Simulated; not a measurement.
Given:

```
C
1.0
    2.53377     0.00000     0.00000
    1.26688     2.19431     0.00000
    1.26688    -0.73144     2.04993
C
2
Cartesian
  0.00000   0.00000  -0.00048
  2.53377   0.00000   1.53793
```

No spin polarisation.

Calculations: PBEsol, PAW, 420 eV (no spin-orbit coupling). Settings: 16×16×16 k-points, 0.05 eV Fermi–Dirac smearing.

### Question
Predict the band gap and pressure.

### Answer
The band gap is 3.98 eV. The pressure (mean of the normal stresses, compression positive) comes out as -6.79 GPa.

The cells carry an imposed strain or load. No phonon test of stability was made. The cell was made from C in the diamond structure (space group Fd-3m, No. 227) by this change: biaxial strain +0.83 %, plane normal [111], relaxed out of plane.
